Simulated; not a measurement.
**Response to strain in SrO**

The reference is SrO in the rock salt structure (space group Fm-3m, No. 225; a = 5.195 Å). Axes: x, y, z lie along the cube axes.

Strains are applied to the cell and any free atomic positions relax; under biaxial strain the out-of-plane vector relaxes too.

Method: plane-wave PAW DFT at the PBE level (unnamed code 420 eV), spin-orbit coupling left out.

Candidates:
(a) biaxial strain +3.00 %, plane normal [001], relaxed out of plane
(b) biaxial strain +0.50 %, plane normal [001], relaxed out of plane
(c) biaxial strain +1.00 %, plane normal [001], relaxed out of plane

Base values:

```
Property    Value
--------  -------
Band gap  3.33 eV
```

Q: Order them by band gap, highest first.

A: (b) biaxial strain +0.50 %, plane normal [001], relaxed out of plane (3.29 eV), (c) biaxial strain +1.00 %, plane normal [001], relaxed out of plane (3.26 eV), (a) biaxial strain +3.00 %, plane normal [001], relaxed out of plane (3.14 eV)

Stability against distortions was not tested.
